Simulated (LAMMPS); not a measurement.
Dislocations in W (bcc), in cylinders with a held elastic rim. Core energies are taken at a radius of one Burgers vector.

Computed with classical force field (static), pair style meam, file WL.meam (LAMMPS).

```
dislocation      core energy        K            critical stress
---------------  -----------  -------  -------------------------
1/2<111> edge      0.69 eV/Å  227 GPa  between 2440 and 2740 MPa
1/2<111> mixed     0.69 eV/Å  220 GPa  between 3070 and 3430 MPa
1/2<111> screw     0.44 eV/Å  164 GPa                          -
<100>{100} edge    1.01 eV/Å  227 GPa                          -
```

A dash means that no stress is given, not that the dislocation glides freely. The critical stresses are this potential's: in real bcc metals, edge dislocations glide at far lower stresses than the GPa found here, and much more easily than screws.
